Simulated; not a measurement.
Defect: interstitial Na in BaS (Fm-3m), charge state +1. Calculation: PBE, PAW (plane waves to 420 eV).

Cell of 64 host sites held at the relaxed PBE lattice; the Γ point alone; Fermi-Dirac width 0.01 eV, spin-restricted; finite-size errors left in. Static, classical nuclei. Spin-orbit coupling is left out. The charge state is imposed; whether it is stable for some Fermi level was not computed. Sites that were not tried may lie lower.

Barriers: single points on a 2×2×2 k-point mesh shifted by half a step at the bands' geometries.

The step: several atoms move together, Na the farthest; the atom moves 3.21 Å along (0.00, -0.50, 0.00) of the unit cell; the moving atom starts with neighbours 4 Ba at 3.10; 4 S at 2.67 Å and ends with 4 Ba at 3.10; 4 S at 2.67 Å.

**Question.** What is the computed migration barrier of this step (PBE, PAW)?

**Answer.** 1.10 eV, the same both ways. At the saddle the moving atom has neighbours 2 Ba at 2.90; 2 S at 2.47 Å. The program found a first-order saddle point.
